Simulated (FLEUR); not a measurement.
Band structure of Be (P-1, 2 atoms in the cell).

```
CELL_PARAMETERS angstrom
      2.26478     0.00000     0.00000
     -1.13239     1.96136     0.00000
      0.00000     0.00000     3.57410
ATOMIC_POSITIONS crystal
  Be 0.33279 0.66981 0.75034
  Be 0.66721 0.33019 0.24966
```

Method of the run: PBE, all-electron FLAPW (FLEUR), scalar-relativistic valence.

Settings: Kmax = 4.1 1/bohr; GmaxXC = 16.4 1/bohr; xcFunctional = pbe; jspins = 1; l_soc = F; mode = hist; fermiSmearingEnergy = 0.00999582 Htr; mesh (inpgen div1-3) = 13 13 8; inpgen gamma flag = true; Gmax = 16.4 1/bohr; numbands = 0; maxIterBroyd = 15; imix = Anderson; alpha = 0.05.

The starting cell comes from a database of computed structures (which also holds hypothetical and non-ambient phases and stackings), without a prior relaxation at this level. Its atoms were displaced at random from the sites of space group no. 194. Values depend on the basis (sphere radii, cutoffs, local orbitals), which need not be converged.

Levels in eV from the Fermi level, bands 1 to 4:
```
point       1      2      3      4
-----  ------  -----  -----  -----
Γ      -11.19  -4.31   1.20  16.15
M       -4.85  -3.00   3.76   6.60
K       -2.31  -0.89  -0.83   6.76
A       -9.04  -9.03  10.74  10.78
L       -3.48  -3.47   1.71   1.71
H       -0.98  -0.98   0.49   0.51
```
